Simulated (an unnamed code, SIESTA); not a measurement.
# Code comparison for LaSiPt (I4_1md, 6 atoms in the cell)

Self-consistent single point.

```
CELL_PARAMETERS angstrom
     -2.17115     2.17115     7.42984
      2.17115    -2.17115     7.42984
      2.17115     2.17115    -7.42984
ATOMIC_POSITIONS crystal
  La 0.32996 0.32996 0.00000
  La 0.07996 0.57996 0.50000
  Si 0.74963 0.74963 0.00000
  Si 0.49963 0.99963 0.50000
  Pt 0.91741 0.91741 0.00000
  Pt 0.66741 0.16741 0.50000
```

Shared settings, as the unnamed code writes them: kpoints.mp_grid.grid = 6 6 6; magnetization.spin_orbit = true; scf.occupations.method = fermi_dirac; scf.occupations.width = 0.1 eV. Potentials and cutoffs stand in the table.

| code | model | pressure (GPa) | largest force (eV/Å) | cutoff |
|---|---|---|---|---|
| unnamed code | PBEsol with spin-orbit coupling, PAW files made with PBE | -8.20 (with Pulay correction; -8.28 without) | 0.020 | default |
| SIESTA | GGA PBEsol with spin-orbit coupling, numerical atomic orbitals DZP, PseudoDojo PBEsol fully relativistic norm-conserving potentials (rewritten from UPF to PSML) | – | 0.081 | grid 400 Ry |

A dash marks a value that a program does not give, or that is left out as unsure.

The spread over the programs that give each value: largest force within 0.061 eV/Å.

SIESTA uses small atom-centred bases, whose incompleteness enters pressures, forces and empty levels differently from a plane-wave cutoff.

The starting cell comes from a database of computed structures (which also holds hypothetical and non-ambient phases and stackings), without a prior relaxation at this level. Its lattice was rescaled by a random factor within 2.5 % of one.

Keys are those of the unnamed code.
